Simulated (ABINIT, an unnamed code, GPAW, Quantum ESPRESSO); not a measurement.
**GaCuSeS (I2_12_12_1, 8 atoms in the cell) computed with different codes at matched settings**

Self-consistent single point.

```
GaCuSeS
1.0
   -2.73550     2.73909     5.43389
    2.73550    -2.73909     5.43389
    2.73550     2.73909    -5.43389
Ga Cu Se S
2 2 2 2
Direct
  0.13037   0.88037   0.25000
  0.36963   0.61963   0.75000
  0.63620   0.38620   0.25000
  0.86380   0.11380   0.75000
  0.25000   0.49201   0.24201
  0.75000   0.00799   0.25799
  0.49942   0.25000   0.74942
  0.00058   0.75000   0.75058
```

Shared settings, as the unnamed code writes them: kpoints.mp_grid.grid = 3 3 3; scf.occupations.method = fermi_dirac; scf.occupations.width = 0.02 eV. Potentials and cutoffs stand in the table.

```
code                                                                                model  pressure (GPa)  largest force (eV/Å)  gap on the mesh (eV)  cutoff
----------------  -----------------------------------------------------------------------  --------------  --------------------  --------------------  ------
Quantum ESPRESSO  PBEsol+U, PseudoDojo standard norm-conserving (PBESOL) pseudopotentials           -1.56                 0.126                 0.754   95 Ry
GPAW                              PBEsol+U, GPAW PAW datasets PBEsol (made by gpaw-setup)           -0.52                 0.132                 0.810  800 eV
ABINIT                               PBEsol+U, PAW (JTH v2.0 PBE PAW, files made for PBE)           -1.40                 0.142                 0.700   60 Ry
unnamed                                                 PBEsol+U, PAW files made with PBE           -1.47                 0.223                 0.879  420 eV
```

Size of the force on each atom (eV/Å): Sizes of forces hide their directions.

```
code                Ga1    Ga2    Cu3    Cu4    Se5    Se6     S7     S8
----------------  -----  -----  -----  -----  -----  -----  -----  -----
Quantum ESPRESSO  0.071  0.071  0.025  0.025  0.013  0.013  0.126  0.126
GPAW              0.132  0.132  0.035  0.035  0.017  0.017  0.101  0.101
ABINIT            0.070  0.070  0.071  0.071  0.040  0.040  0.142  0.142
unnamed           0.085  0.085  0.015  0.015  0.086  0.086  0.223  0.223
```

Hubbard term: U of 5 eV on Cu 3d, with atomic projectors in Quantum ESPRESSO and orthogonalised atomic ones in the unnamed code.

Gaps are read on the mesh.

On the unnamed code's run: spin polarisation is off. The U value is a test value.

The spread over the programs that give each value: pressure within 1.04 GPa; largest force within 0.097 eV/Å; gap on the mesh within 0.179 eV.

The unnamed code's pressure is given at a fixed set of plane waves, as the other plane-wave codes print theirs; with its correction for the finite basis it is -1.41 GPa. The same U acts on different projectors in each program, which moves gaps, moments and pressures.

The starting cell comes from a database of computed structures (which also holds hypothetical and non-ambient phases and stackings), without a prior relaxation at this level.

Left out of this page: SIESTA (unsound by tests on forces, stress, charge or solver warnings).

Keys are those of the unnamed code.
